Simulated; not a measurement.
Start from InSb in the zinc blende structure (space group F-43m, No. 216; a = 6.5189 Å). Axes: x, y, z lie along the cube axes.

Structures relaxed with PBEsol (PAW; 420 eV plane waves; no spin-orbit coupling).

Base:

Simulated powder pattern, Cu Kα1, λ = 1.54056 Å (kinematic, ideal powder, no thermal factors, no anomalous dispersion; the 8 strongest lines at most, above 2 %, up to 2θ = 90°):

```csv
2θ (°),I/Imax (%),hkl
23.62,100,(111)
39.05,80,(220)
46.15,49,(311)
56.41,13,(400)
62.00,20,(331)
70.74,27,(422)
75.76,15,(333)
88.70,15,(531)
```

Perturbation: tensor shear ε_xy = +0.86 % (engineering shear γ = 0.0172); the atoms relax in the strained cell.

After the change:

Simulated powder pattern, Cu Kα1, λ = 1.54056 Å (kinematic, ideal powder, no thermal factors, no anomalous dispersion; the 8 strongest lines at most, above 2 %, up to 2θ = 90°):

| 2θ (°) | d (Å) | I/Imax (%) | hkl |
|---|---|---|---|
| 23.48 | 3.785 | 94 | (111) |
| 23.76 | 3.742 | 94 | (1 -1 1) |
| 38.70 | 2.325 | 26 | (220) |
| 39.05 | 2.305 | 100 | (202) |
| 39.40 | 2.285 | 24 | (2 -2 0) |
| 45.92 | 1.975 | 32 | (311) |
| 46.38 | 1.956 | 30 | (3 -1 1) |
| 56.42 | 1.630 | 25 | (400) |

The indices refer to the base's conventional cell; one index is shown for lines that coincide. The space group is now Imm2 (No. 44).

Whether these cells are dynamically stable was not tested. The final runs are not spin-polarised.
